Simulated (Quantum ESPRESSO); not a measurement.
A self-consistent single point of CuAg3S2 (I4_1/a, 24 atoms in the cell) with Quantum ESPRESSO

Method: PBEsol, PSlibrary PAW (PBE) pseudopotentials (plane waves; Quantum ESPRESSO 7.5).

Input as run:

```fortran
&CONTROL
  calculation = 'scf'
  prefix = 'CuAg3S2'
  outdir = './work'
  pseudo_dir = './'
  tprnfor = .true.
  tstress = .true.
/
&SYSTEM
  ibrav = 0
  nat = 24
  ntyp = 3
  ecutwfc = 50
  ecutrho = 300
  occupations = 'smearing'
  smearing = 'gauss'
  degauss = 0.0036749
  input_dft = 'pbesol'
/
&ELECTRONS
  conv_thr = 1.0d-10
/
ATOMIC_SPECIES
Cu    63.5460  Cu.pbe-dn-kjpaw_psl.1.0.0.UPF
Ag   107.8682  Ag.pbe-n-kjpaw_psl.1.0.0.UPF
S     32.0600  S.pbe-n-kjpaw_psl.1.0.0.UPF
ATOMIC_POSITIONS {crystal}
Cu    0.3448400000    0.3448400000    0.0000000000
Cu    0.0948400000    0.5948400000    0.5000000000
Cu    0.4051600000    0.9051600000    0.5000000000
Cu    0.6551600000    0.6551600000    0.0000000000
Ag    0.4241700000    0.5508300000    0.4353800000
Ag    0.3008300000    0.3654500000    0.6266600000
Ag    0.1154500000    0.9887900000    0.5646200000
Ag    0.7387900000    0.6741700000    0.3733400000
Ag    0.3258300000    0.6991700000    0.0646200000
Ag    0.4491700000    0.8845500000    0.8733400000
Ag    0.6345500000    0.2612100000    0.9353800000
Ag    0.0112100000    0.5758300000    0.1266600000
Ag    0.8750000000    0.1250000000    0.2500000000
Ag    0.8750000000    0.1250000000    0.7500000000
Ag    0.8750000000    0.6250000000    0.7500000000
Ag    0.3750000000    0.1250000000    0.2500000000
S     0.6592400000    0.8977100000    0.7368500000
S     0.6477100000    0.4108600000    0.7384700000
S     0.1608600000    0.9223900000    0.2631500000
S     0.6723900000    0.9092400000    0.2615300000
S     0.0907600000    0.3522900000    0.7631500000
S     0.1022900000    0.8391400000    0.7615300000
S     0.5891400000    0.3276100000    0.2368500000
S     0.0776100000    0.3407600000    0.2384700000
K_POINTS {automatic}
3 3 3  1 1 1
CELL_PARAMETERS {angstrom}
  -4.3146100000     4.3146100000     5.7934050000
   4.3146100000    -4.3146100000     5.7934050000
   4.3146100000     4.3146100000    -5.7934050000
```

Output, abridged:

```
     file Cu.pbe-dn-kjpaw_psl.1.0.0.UPF: wavefunction(s)  4S 3D renormalized
     file Ag.pbe-n-kjpaw_psl.1.0.0.UPF: wavefunction(s)  5S 5P renormalized
     file S.pbe-n-kjpaw_psl.1.0.0.UPF: wavefunction(s)  3S 3P renormalized

     Message from routine setup:
     using ibrav=0 with symmetry is DISCOURAGED, use correct ibrav instead
     G-vector sticks info
     --------------------
     sticks:   dense  smooth     PW     G-vecs:    dense   smooth      PW
     Sum        6015    4015   1195               255393   138893   22351

     bravais-lattice index     =            0
     lattice parameter (alat)  =      15.9001  a.u.
     unit-cell volume          =    2911.2103 (a.u.)^3
     number of atoms/cell      =           24
     number of atomic types    =            3
     number of electrons       =       224.00
     number of Kohn-Sham states=          134
     kinetic-energy cutoff     =      50.0000  Ry
     charge density cutoff     =     300.0000  Ry
     scf convergence threshold =      1.0E-10
     mixing beta               =       0.7000
     number of iterations used =            8  plain     mixing
     Exchange-correlation= PBESOL
                           (   1   4  10   8   0   0   0)

     crystal axes: (cart. coord. in units of alat)
               a(1) = (  -0.512790   0.512790   0.688544 )
               a(2) = (   0.512790  -0.512790   0.688544 )
               a(3) = (   0.512790   0.512790  -0.688544 )

     reciprocal axes: (cart. coord. in units 2 pi/alat)
               b(1) = (  0.000000  0.975058  0.726170 )
               b(2) = (  0.975058  0.000000  0.726170 )
               b(3) = (  0.975058  0.975058  0.000000 )

     ./Cu.pbe-dn-kjpaw_psl.1.0.0.UPF
     Pseudo is Projector augmented-wave + core cor, Zval = 11.0
     Shape of augmentation charge: PSQ
     Using radial grid of 1199 points,  6 beta functions with:
     Q(r) pseudized with 0 coefficients

   [... lines left out ...]
        20        S      tau(  20) = (   0.2555642   0.0126557   0.9089471  )
        21        S      tau(  21) = (   0.5254455   0.2572257  -0.2204030  )
        22        S      tau(  22) = (   0.7683541   0.0126557   0.1238691  )
        23        S      tau(  23) = (  -0.0126557   0.2555642   0.4681412  )
        24        S      tau(  24) = (   0.2572257  -0.0126557   0.1238691  )

     number of k points=     6  Gaussian smearing, width (Ry)=  0.0037
                       cart. coord. in units 2pi/alat
        k(    1) = (   0.3250194   0.3250194   0.2420566), wk =   0.5925926
        k(    2) = (  -0.0000000  -0.0000000   0.2420566), wk =   0.1481481
        k(    3) = (  -0.9750582  -0.3250194  -0.2420566), wk =   0.5925926
        k(    4) = (  -0.0000000   0.3250194  -0.0000000), wk =   0.2962963
        k(    5) = (  -0.6500388  -0.3250194  -0.0000000), wk =   0.2962963
        k(    6) = (  -0.9750582  -0.9750582  -0.7261698), wk =   0.0740741

     Dense  grid:   255393 G-vectors     FFT dimensions: (  96,  96,  90)

     Smooth grid:   138893 G-vectors     FFT dimensions: (  72,  72,  72)

     Initial potential from superposition of free atoms

     starting charge     223.9942, renormalised to     224.0000
     Self-consistent Calculation

     iteration #  1     ecut=    50.00 Ry     beta= 0.70
     Davidson diagonalization with overlap
     ethr =  1.00E-02,  avg # of iterations =  5.0

     Threshold (ethr) on eigenvalues was too large:
     Diagonalizing with lowered threshold

     Davidson diagonalization with overlap
     ethr =  1.27E-04,  avg # of iterations =  8.2

     total energy              =   -5565.38459513 Ry
     estimated scf accuracy    <       0.35329640 Ry

     iteration #  2     ecut=    50.00 Ry     beta= 0.70
     Davidson diagonalization with overlap
     ethr =  1.58E-04,  avg # of iterations =  3.0

     total energy              =   -5565.34007802 Ry
     estimated scf accuracy    <       1.19324362 Ry

     iteration #  3     ecut=    50.00 Ry     beta= 0.70
     Davidson diagonalization with overlap
     ethr =  1.58E-04,  avg # of iterations =  2.2

     total energy              =   -5565.53597995 Ry
     estimated scf accuracy    <       0.07079351 Ry

   [... 8 blocks of this kind left out ...]

     iteration # 12     ecut=    50.00 Ry     beta= 0.70
     Davidson diagonalization with overlap
     ethr =  1.03E-12,  avg # of iterations =  6.0

     total energy              =   -5565.55392971 Ry
     estimated scf accuracy    <          5.9E-10 Ry

     iteration # 13     ecut=    50.00 Ry     beta= 0.70
     Davidson diagonalization with overlap
     ethr =  2.65E-13,  avg # of iterations =  2.0
     End of self-consistent calculation

          k = 0.3250 0.3250 0.2421 ( 17348 PWs)   bands (ev):

    -4.2066  -3.9490  -3.9154  -3.8689  -3.7399  -3.6903  -3.5724  -3.5673
     3.0212   3.0268   3.1382   3.2448   3.2559   3.3836   3.4670   3.5230
     3.5900   3.6911   3.7948   3.8893   3.9972   4.0547   4.0938   4.1328
     4.1655   4.2380   4.3390   4.3706   4.4856   4.5726   4.5776   4.6882
     4.7809   4.8535   4.8650   4.9101   4.9298   4.9952   5.0351   5.0801
     5.1083   5.1472   5.1560   5.2270   5.2402   5.3004   5.3150   5.3501
     5.3747   5.3917   5.4492   5.4698   5.4883   5.5042   5.5490   5.6172
     5.6532   5.6695   5.7081   5.7172   5.7591   5.7962   5.8280   5.8798
     5.8969   5.9115   5.9368   5.9713   6.0010   6.0313   6.0844   6.0989
     6.1439   6.1668   6.1976   6.2687   6.3332   6.3486   6.4858   6.5559
     6.6265   6.7356   6.7875   6.8212   6.8456   6.9087   6.9605   6.9950
     7.0378   7.1574   7.1876   7.1933   7.2199   7.2529   7.2709   7.2994
     7.3409   7.3890   7.4890   7.5754   7.6476   7.7417   7.7738   7.9490
     8.1070   8.2675   8.3223   8.4847   8.6603   8.7651   8.9192   9.1554
    10.8539  11.0120  11.2002  11.3048  11.5757  11.7686  11.9928  12.2789
    12.4061  12.6765  12.7402  13.2488  13.3970  13.4975  13.6437  13.7701
    13.9554  14.1288  14.2791  14.3660  14.7514  14.8515

          k =-0.0000-0.0000 0.2421 ( 17365 PWs)   bands (ev):

    -4.3707  -3.9128  -3.7930  -3.7402  -3.7216  -3.7216  -3.6078  -3.6078
     2.9223   2.9223   2.9816   3.0742   3.2259   3.2599   3.4358   3.5704
     3.6584   3.7252   3.7252   4.0961   4.0972   4.0972   4.1367   4.1529
     4.2937   4.2937   4.4660   4.4773   4.5292   4.5292   4.6098   4.6805
     4.6805   4.8784   4.9426   4.9487   4.9487   4.9610   4.9755   5.0439
     5.0642   5.0642   5.1551   5.1551   5.1911   5.2205   5.2272   5.2845
     5.3694   5.3694   5.4230   5.4512   5.4609   5.4609   5.5097   5.5794
     5.6267   5.6267   5.6962   5.6962   5.7491   5.8427   5.9031   5.9031
     5.9304   5.9317   5.9633   5.9633   5.9685   5.9855   6.0328   6.0664
   [... lines left out ...]
     the Fermi energy is     9.8396 ev
!    total energy              =   -5565.55392971 Ry
   [... lines left out ...]
     atom   12 type  2   force =     0.00230032   -0.00176985   -0.00212124
     atom   13 type  2   force =    -0.00000000   -0.00000000   -0.00000000
     atom   14 type  2   force =    -0.00000000   -0.00000000   -0.00000000
     atom   15 type  2   force =    -0.00000000    0.00000000   -0.00000000
     atom   16 type  2   force =     0.00000000    0.00000000   -0.00000000
     atom   17 type  3   force =    -0.00088443    0.00390001    0.00083398
     atom   18 type  3   force =    -0.00390001   -0.00088443    0.00083398
     atom   19 type  3   force =     0.00088443   -0.00390001    0.00083398
     atom   20 type  3   force =     0.00390001    0.00088443    0.00083398
     atom   21 type  3   force =     0.00088443   -0.00390001   -0.00083398
     atom   22 type  3   force =     0.00390001    0.00088443   -0.00083398
     atom   23 type  3   force =    -0.00088443    0.00390001   -0.00083398
     atom   24 type  3   force =    -0.00390001   -0.00088443   -0.00083398

     Total force =     0.016147     Total SCF correction =     0.000004

          total   stress  (Ry/bohr**3)                   (kbar)     P=      -24.79
  -0.00015468  -0.00000000   0.00000000          -22.75       -0.00        0.00
   0.00000000  -0.00015468   0.00000000            0.00      -22.75        0.00
   0.00000000   0.00000000  -0.00019623            0.00        0.00      -28.87

   JOB DONE.
```

The run converged in 13 iterations.

The starting cell comes from a database of computed structures (which also holds hypothetical and non-ambient phases and stackings), without a prior relaxation at this level. Its lattice was rescaled by a random factor within 2.5 % of one.

Cost on one core of a shared machine: roughly 20 min.
